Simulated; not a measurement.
Input for (CdS)4/(CdSe)8 wurtzite (0001) superlattice on CdS:

Input:
```yaml
crystal:
  lattice:
    - [4.19629203, 0.0, 0.0]
    - [-2.098146015, 3.634095501, 0.0]
    - [0.0, 0.0, 43.071074989]
  atoms:
    - { symbol: Cd, position: [0.3333333, 0.6666667, 0.0] }
    - { symbol: S, position: [0.3333333, 0.6666667, 0.059616] }
    - { symbol: Cd, position: [0.6666667, 0.3333333, 0.0792766] }
    - { symbol: S, position: [0.6666667, 0.3333333, 0.1388926] }
    - { symbol: Cd, position: [0.3333333, 0.6666667, 0.1585532] }
    - { symbol: S, position: [0.3333333, 0.6666667, 0.2181692] }
    - { symbol: Cd, position: [0.6666667, 0.3333333, 0.2378298] }
    - { symbol: S, position: [0.6666667, 0.3333333, 0.2974458] }
    - { symbol: Cd, position: [0.3333333, 0.6666667, 0.3171064] }
    - { symbol: Se, position: [0.3333333, 0.6666667, 0.3812984] }
    - { symbol: Cd, position: [0.6666667, 0.3333333, 0.4024681] }
    - { symbol: Se, position: [0.6666667, 0.3333333, 0.4666601] }
    - { symbol: Cd, position: [0.3333333, 0.6666667, 0.4878298] }
    - { symbol: Se, position: [0.3333333, 0.6666667, 0.5520218] }
    - { symbol: Cd, position: [0.6666667, 0.3333333, 0.5731915] }
    - { symbol: Se, position: [0.6666667, 0.3333333, 0.6373835] }
    - { symbol: Cd, position: [0.3333333, 0.6666667, 0.6585532] }
    - { symbol: Se, position: [0.3333333, 0.6666667, 0.7227452] }
    - { symbol: Cd, position: [0.6666667, 0.3333333, 0.7439149] }
    - { symbol: Se, position: [0.6666667, 0.3333333, 0.8081069] }
    - { symbol: Cd, position: [0.3333333, 0.6666667, 0.8292766] }
    - { symbol: Se, position: [0.3333333, 0.6666667, 0.8934686] }
    - { symbol: Cd, position: [0.6666667, 0.3333333, 0.9146383] }
    - { symbol: Se, position: [0.6666667, 0.3333333, 0.9788303] }
basis:
  ecutwfc: 420
  ecutrho_ratio: 4
  xc_grid: 2
kpoints:
  mp_grid: { grid: [9, 9, 1] }
hamiltonian:
  xc: pbe
  dispersion: none
  pseudopotentials: { kind: paw }
scf:
  n_extra_bands: 26
  occupations: { method: fermi_dirac, width: 0.01 }
output:
  forces: true
  stress: true
  eigenstates:
    kpoints:
      - [0, 0, 0]
      - [0, 0, 0.5]
      - [0.333333333333, 0.333333333333, 0]
      - [0.5, 0, 0]
    e_range: [-4.0, 6.0]
    localisation: true
relax:
  f_tol: 0.02
  max_steps: 60
  cell: { fix: [a, b, angles], stress_tol: 0.08 }
```

Method: PBE (plane waves to 420 eV, PAW). Scalar-relativistic, without spin–orbit coupling. Its k-point mesh 9×9×1, Fermi–Dirac width 0.01 eV.

Q: Write the closing report of this run, without the band table and long remarks, to eight decimals at most.

A: 
```
SCF converged after 6 iterations
Free energy (F): -146429.241563 eV
Harris-Foulkes:  -146429.241563 eV  (|F-HF|=1.46e-10)
Internal energy: -146429.241563 eV  (E = F + TS)
E sigma→0 (E₀):  -146429.241563 eV
Fermi energy:    7.556897 eV
--- Per-component energies (eV) ---
  E_band       = -9232.331552
  E_kinetic    = 7434.041555
  E_local      = -84628.982780  (includes V_loc(G=0)·N_el)
  E_nonlocal   = -4249.602497
  E_hartree    = 40378.749637
  E_xc         = -3342.205734
  E_vxc        = -3793.511398  (∫ρ·V_xc dr)
  E_paw        = -66692.920839  (= ΣΔE_a)
  E_vpaw       = -4751.772465  (= ΣTr[D̂ρ^β])
  E_aug_tail   = -0.004533  (compensation charges beyond the density's cutoff)
  E_ewald      = -35328.316373
  E_smearing   = 0.000000  (= −TS)
  E_closure    = 0.000000  (closes the sum)
  Σ components = -146429.241563   (vs F -146429.241563, Δ=0.00e0)
--- Forces (eV/Å), atoms counted from 1 ---
  atom   1  Cd    0.00000000    0.00000000     0.00548071
  atom   2  S      0.00000000    0.00000000    -0.00809945
  atom   3  Cd     0.00000000     0.00000000     0.00774457
  atom   4  S      0.00000000     0.00000000    -0.00841961
  atom   5  Cd     0.00000000    0.00000000     0.00828908
  atom   6  S      0.00000000    0.00000000    -0.00796735
  atom   7  Cd    0.00000000     0.00000000     0.00827620
  atom   8  S      0.00000000     0.00000000    -0.00922154
  atom   9  Cd     0.00000000    0.00000000     0.00401987
  atom  10  Se     0.00000000    0.00000000    -0.00187386
  atom  11  Cd     0.00000000     0.00000000     0.00445763
  atom  12  Se    0.00000000     0.00000000    -0.00436803
  atom  13  Cd     0.00000000     0.00000000     0.00407667
  atom  14  Se     0.00000000    0.00000000    -0.00426197
  atom  15  Cd     0.00000000     0.00000000     0.00425789
  atom  16  Se     0.00000000     0.00000000    -0.00435460
  atom  17  Cd     0.00000000    0.00000000     0.00416041
  atom  18  Se     0.00000000    0.00000000    -0.00435101
  atom  19  Cd     0.00000000     0.00000000     0.00405547
  atom  20  Se     0.00000000     0.00000000    -0.00396887
  atom  21  Cd     0.00000000    0.00000000     0.00396942
  atom  22  Se     0.00000000    0.00000000    -0.00319979
  atom  23  Cd    0.00000000     0.00000000     0.00305437
  atom  24  Se     0.00000000     0.00000000    -0.00175703
  max |Σ_I F_I| component: 7.89e-7 eV/Å
--- Stress (GPa, compression-positive) ---
        2.425103       0.000000       0.000000
        0.000000       2.425103       0.000000
        0.000000       0.000000      -0.019317
  P = ⅓ Tr σ = 1.6103 GPa (16.103 kbar)
--- Relaxed structure (5 steps of the walk, 5 accepted, 1 SCFs on fresh bases) ---
  F+E_penalty+E_count = -146429.24156331 eV   max|allowed force component| = 9.222e-3 eV/Å   (the final SCF, on the basis selected at the relaxed cell)
  cell:  # Å, volume = 660.6018 Å³
    - [4.19629203, 0.0, 0.0]
    - [-2.09814602, 3.63409550, 0.0]
    - [0.0, 0.0, 43.31892699]
  atoms:
    - { symbol: Cd, position: [0.33333333, 0.66666667, 0.00177932] }
    - { symbol: S, position: [0.33333333, 0.66666667, 0.06081213] }
    - { symbol: Cd, position: [0.66666667, 0.33333333, 0.08051258] }
    - { symbol: S, position: [0.66666667, 0.33333333, 0.13971009] }
    - { symbol: Cd, position: [0.33333333, 0.66666667, 0.15938689] }
    - { symbol: S, position: [0.33333333, 0.66666667, 0.21858623] }
    - { symbol: Cd, position: [0.66666667, 0.33333333, 0.23826690] }
    - { symbol: S, position: [0.66666667, 0.33333333, 0.29747905] }
    - { symbol: Cd, position: [0.33333333, 0.66666667, 0.31715901] }
    - { symbol: Se, position: [0.33333333, 0.66666667, 0.37891587] }
    - { symbol: Cd, position: [0.66666667, 0.33333333, 0.40287811] }
    - { symbol: Se, position: [0.66666667, 0.33333333, 0.46445120] }
    - { symbol: Cd, position: [0.33333333, 0.66666667, 0.48843354] }
    - { symbol: Se, position: [0.33333333, 0.66666667, 0.55000484] }
    - { symbol: Cd, position: [0.66666667, 0.33333333, 0.57399208] }
    - { symbol: Se, position: [0.66666667, 0.33333333, 0.63556300] }
    - { symbol: Cd, position: [0.33333333, 0.66666667, 0.65955127] }
    - { symbol: Se, position: [0.33333333, 0.66666667, 0.72112109] }
    - { symbol: Cd, position: [0.66666667, 0.33333333, 0.74510878] }
    - { symbol: Se, position: [0.66666667, 0.33333333, 0.80667716] }
    - { symbol: Cd, position: [0.33333333, 0.66666667, 0.83066529] }
    - { symbol: Se, position: [0.33333333, 0.66666667, 0.89223255] }
    - { symbol: Cd, position: [0.66666667, 0.33333333, 0.91621867] }
    - { symbol: Se, position: [0.66666667, 0.33333333, 0.97777114] }
```

Cost: roughly 16 core-minutes.
